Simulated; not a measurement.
Data:

```
CELL_PARAMETERS angstrom
      5.08278     0.02033     0.00000
      0.02033     5.08278     0.00000
      0.00000     0.00000     7.09805
ATOMIC_POSITIONS crystal
  Si 0.29370 0.29370 0.00000
  Si 0.79439 0.20561 0.75000
  Si 0.20561 0.79439 0.25000
  Si 0.70630 0.70630 0.50000
  O  0.24043 0.09394 0.17438
  O  0.74178 0.40622 0.57552
  O  0.25822 0.59378 0.07552
  O  0.75957 0.90606 0.67438
  O  0.90606 0.75957 0.32562
  O  0.40622 0.74178 0.42448
  O  0.59378 0.25822 0.92448
  O  0.09394 0.24043 0.82562
```

No spin polarisation.

Method: PBE (PAW, no SOC), earlier PAW set. Γ-centred 5×5×4 mesh, Fermi–Dirac width 0.05 eV.

**Question.** Estimate the gap character.

**Answer.** Direct at Γ.

**Question.** What is the computed pressure (mean of the normal stresses, compression positive)?

**Answer.** 0.01 GPa.

The cells carry an imposed strain or load. Stability against distortions was not tested. The cell was made from SiO$_{2}$ (space group P4_12_12, No. 92) by this change: tensor shear ε_xy = +0.40 %.
